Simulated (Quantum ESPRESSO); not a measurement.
# Short convergence ladders for Zn (P-3m1, 2 atoms in the cell)

```
CELL_PARAMETERS angstrom
      1.33665    -2.31515     0.00000
      1.33665     2.31515     0.00000
      0.00000     0.00000     4.97475
ATOMIC_POSITIONS crystal
  Zn 0.33333 0.66667 0.26005
  Zn 0.66667 0.33333 0.75000
```

Base method: PBE, PSlibrary ultrasoft (PBE) pseudopotentials (plane waves; Quantum ESPRESSO 7.5).

Base settings: ecutwfc = 50 Ry; ecutrho = 300 Ry; occupations = smearing; smearing = gaussian; degauss = 0.0073499 Ry; potentials = {Zn: Zn.pbe-dn-rrkjus_psl.1.0.0.UPF}; K_POINTS = automatic 10 10 5 0 0 0; conv_thr = 1e-09 Ry; mixing_beta = 0.3.

The count of work is k-points × plane waves × bands × iterations; it is no time. 

**The k-point mesh**

The second cell is the first with its lattice scaled by 0.98.

Only quantities that move along the ladder and can be compared are tabulated.

| K_POINTS | free energy less the last step's (meV/atom) | energy of the compressed cell less the first (meV/atom) | pressure (GPa) | largest difference of a force vector from the last step's (eV/Å) | count of work / last |
|---|---|---|---|---|---|
| automatic 2 2 1 0 0 0 | 720.38 | 32.58 | 1.08 | 0.134 | 0.0035 |
| automatic 4 4 2 0 0 0 | -139.50 | -3.13 | -4.91 | 0.029 | 0.016 |
| automatic 5 5 3 0 0 0 | 4.20 | 10.99 | -2.45 | 0.058 | 0.021 |
| automatic 7 7 3 0 0 0 | -26.20 | 5.25 | -3.25 | 0.016 | 0.039 |
| automatic 8 8 4 0 0 0 | 13.38 | 7.77 | -2.91 | 0.002 | 0.068 |
| automatic 10 10 5 0 0 0 | -7.83 | 6.20 | -3.18 | 0.015 | 0.11 |
| automatic 22 22 11 0 0 0 | 0.00 | 5.95 | -3.20 | 0.000 | 1.0 |

Coarsest K_POINTS that holds the free energy within 5 meV/atom: not settled: the last two steps still differ by 7.8 meV/atom, over half the tolerance, so the ladder does not show it.

Coarsest K_POINTS that holds the pressure within 0.5 GPa of the last step, with all finer ones: automatic 7 7 3 0 0 0, at 0.039 of the last step's count of work; the step before is off by 0.75 GPa.

Coarsest K_POINTS that holds the forces within 0.02 eV/Å: not settled: the last two steps still differ by 0.015 eV/Å, over half the tolerance, so the ladder does not show it.

**The k-point mesh at a smearing width of 0.05 eV**

In this ladder: degauss = 0.0036749 Ry.

The second cell is the first with its lattice scaled by 0.98.

Only quantities that move along the ladder and can be compared are tabulated.

```tsv
K_POINTS	free energy less the last step's (meV/atom)	energy of the compressed cell less the first (meV/atom)	pressure (GPa)	largest difference of a force vector from the last step's (eV/Å)	count of work / last
automatic 5 5 3 0 0 0	4.85	10.99	-2.45	0.059	0.012
automatic 7 7 4 0 0 0	-29.97	4.76	-3.42	0.014	0.031
automatic 11 11 5 0 0 0	8.72	6.65	-3.07	0.007	0.076
automatic 15 15 7 0 0 0	-0.88	5.51	-3.27	0.006	0.19
automatic 19 19 9 0 0 0	1.06	5.90	-3.20	0.001	0.36
automatic 27 27 13 0 0 0	0.00	5.61	-3.26	0.000	1.0
```

Coarsest K_POINTS that holds the pressure within 0.5 GPa of the last step, with all finer ones: automatic 7 7 4 0 0 0, at 0.031 of the last step's count of work; the step before is off by 0.81 GPa.

Coarsest K_POINTS that holds the forces within 0.01 eV/Å of the last step, with all finer ones: automatic 11 11 5 0 0 0, at 0.076 of the last step's count of work; the step before is off by 0.014 eV/Å.

Coarsest K_POINTS that holds the energy of the compressed cell less the first within 2 meV/atom of the last step, with all finer ones: automatic 7 7 4 0 0 0, at 0.031 of the last step's count of work; the step before is off by 5.4 meV/atom.

**The mesh under tetrahedron occupations**

In this ladder: occupations = tetrahedra_opt; smearing = default; degauss = default.

Only quantities that move along the ladder and can be compared are tabulated.

| K_POINTS | free energy less the last step's (meV/atom) | pressure (GPa) | largest difference of a force vector from the last step's (eV/Å) | count of work / last |
|---|---|---|---|---|
| automatic 6 6 3 0 0 0 | 140.85 | -1.08 | 0.009 | 0.19 |
| automatic 7 7 4 0 0 0 | 32.56 | -2.79 | 0.001 | 0.034 |
| automatic 9 9 4 0 0 0 | 51.12 | -2.62 | 0.026 | 0.18 |
| automatic 14 14 7 0 0 0 | 12.91 | -3.13 | 0.000 | 0.17 |
| automatic 21 21 10 0 0 0 | 2.14 | -3.23 | 0.001 | 0.79 |
| automatic 26 26 13 0 0 0 | 0.00 | -3.22 | 0.000 | 1.0 |

Coarsest K_POINTS that holds the free energy within 5 meV/atom of the last step, with all finer ones: automatic 21 21 10 0 0 0; the step before is off by 13 meV/atom.

Coarsest K_POINTS that holds the forces within 0.02 eV/Å of the last step, with all finer ones: automatic 14 14 7 0 0 0, at 0.17 of the last step's count of work; the step before is off by 0.026 eV/Å.

Coarsest K_POINTS that holds the pressure within 0.1 GPa of the last step, with all finer ones: automatic 14 14 7 0 0 0, at 0.17 of the last step's count of work; the step before is off by 0.60 GPa.

On the base run: the starting cell has typed, rounded lattice constants, without a prior relaxation at this level. Its lattice was rescaled by up to half a per cent. One atom was moved a little off its site on purpose. The base run's pressure of about -3 GPa is no safe measure of how far the cell is from its equilibrium volume: at a finite cutoff the stress also holds a basis-set (Pulay) part, which these ladders don't test, and scaling the lattice by 0.98 raises the energy on the finer meshes.
